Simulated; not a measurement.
Take Se (space group P3_121, No. 152; a = 4.039 Å, c = 5.121 Å; made of chains) as the base.

Perturbation: every Se is replaced by Rh; the structure is relaxed again.

Levels (PAW): PBEsol (420 eV, spin-orbit coupling left out); PBEsol+SOC (420 eV, spin-orbit coupling included).

The geometry is relaxed with PBEsol.

```
Quantity          Result
---------------  -------
PBEsol pressure  0.0 GPa
```

Question: How does going to PBEsol+SOC change the pressure?

Answer: The pressure goes from zero to 0.2 GPa.

Single points use the geometry relaxed with PBEsol. Differences between runs with and without spin-orbit coupling are approximate. Whether these cells are dynamically stable was not tested. As relaxed here, Rh is a hypothetical phase, not in the database extracts checked. The runs without spin-orbit coupling are not spin-polarised. Rh (to Pm-3m) changed shape or symmetry markedly on relaxing and may have left the parent's structure type. No dispersion term is included in the PBEsol runs. Rh has a high density of states at the Fermi level and may be magnetic at this level.
